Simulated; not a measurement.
Starting geometry of a relaxation of a model of amorphous Ti₂₀O₄₀H₂, as a machine-learned potential (CHGNet) left it. It is a model cell: composition and starting density were chosen by hand, and all elements were melted together. Formal charges leave 2 electrons over.

```
CELL_PARAMETERS angstrom
      9.07278     0.00000     0.00000
      0.00000     9.07278     0.00000
      0.00000     0.00000     9.07278
ATOMIC_POSITIONS crystal
  Ti 0.70929 0.32188 0.75093
  Ti 0.49288 0.02356 0.73662
  Ti 0.42439 0.14679 0.07273
  Ti 0.61538 0.03786 0.31255
  Ti 0.87490 0.60908 0.57052
  Ti 0.82026 0.04458 0.98558
  Ti 0.64631 0.72114 0.13420
  Ti 0.54649 0.66394 0.59499
  Ti 0.13173 0.03927 0.21947
  Ti 0.00806 0.77389 0.95974
  Ti 0.81619 0.98338 0.60265
  Ti 0.13147 0.40762 0.10191
  Ti 0.19516 0.55692 0.72788
  Ti 0.88253 0.25873 0.39912
  Ti 0.23290 0.23411 0.52637
  Ti 0.12978 0.70365 0.32997
  Ti 0.81924 0.42730 0.05893
  Ti 0.45730 0.50726 0.93721
  Ti 0.20404 0.87630 0.59497
  Ti 0.52276 0.41300 0.30878
  O  0.97309 0.95413 0.88297
  O  0.94498 0.69441 0.38457
  O  0.82598 0.19998 0.62162
  O  0.69186 0.99566 0.78949
  O  0.94122 0.33681 0.19905
  O  0.52985 0.24561 0.76167
  O  0.80874 0.03427 0.39954
  O  0.19651 0.89805 0.38541
  O  0.47555 0.68384 0.02605
  O  0.20521 0.66822 0.53926
  O  0.38888 0.31467 0.43016
  O  0.20351 0.20400 0.09874
  O  0.43543 0.83751 0.64715
  O  0.97364 0.54775 0.02066
  O  0.92930 0.42853 0.48201
  O  0.55093 0.07088 0.51892
  O  0.60887 0.84104 0.28777
  O  0.17083 0.37321 0.65324
  O  0.19786 0.77237 0.82451
  O  0.82854 0.24911 0.92484
  O  0.69727 0.53487 0.19777
  O  0.94790 0.05075 0.14947
  O  0.20016 0.52235 0.24430
  O  0.98744 0.62316 0.73883
  O  0.45817 0.36302 0.11113
  O  0.27888 0.07233 0.63906
  O  0.00582 0.92222 0.60948
  O  0.42021 0.55994 0.73692
  O  0.39548 0.05823 0.24386
  O  0.69982 0.50185 0.63281
  O  0.63696 0.08746 0.10430
  O  0.67316 0.28054 0.34334
  O  0.08960 0.17124 0.39129
  O  0.66387 0.47084 0.91473
  O  0.11574 0.81534 0.13155
  O  0.79975 0.79920 0.02952
  O  0.39987 0.01800 0.91752
  O  0.50459 0.58978 0.41682
  O  0.73095 0.77359 0.58766
  O  0.24019 0.47332 0.93093
  H  0.52098 0.17503 0.51025
  H  0.28565 0.81003 0.87577
```

Computed with PBE, scalar-relativistic without spin-orbit coupling (plane waves to 420 eV, PAW). Sampling: the zone centre alone; Fermi-Dirac width 0.02 eV; no spin polarisation. One k-point is coarse where levels lie close to the Fermi energy, as here: forces can move by some tenths of an eV/Å on a denser mesh. The cell is held.

Bonds are counted up to Ti-Ti 3.12 Å, Ti-O 2.46 Å, Ti-H 2.10 Å, O-O 1.58 Å, O-H 1.16 Å, H-H 0.90 Å. Two cations that share two anions don't count as bonded, nor two that share one unless they lie closer than Ti-Ti 3.04 Å.

What does the relaxation do?

The energy falls by 5 meV/atom in 14 steps, and the largest force component goes from 0.45 to 0.012 eV/Å. Self-consistency was reached. Stress components of up to 0.9 GPa stay. Mean coordination at one set of cut-offs (metal atoms count anions alone where O, N, F or Cl are present): Ti 5.30 to 5.25, O 2.70 to 2.67, H 1.00 to 1.00. A later run seeded with moments kept them and lay lower, so this end isn't the lowest state found.

Which 6 atoms move most, and how (Å, apart from the cell's own change and a common shift)?


```csv
atom,dx,dy,dz
H61,0.47,-0.09,0.15
O44,-0.02,-0.15,-0.17
O36,0.14,-0.12,0.05
O49,0.12,0.00,0.09
O21,0.08,0.06,0.11
O26,0.02,-0.01,-0.14
```
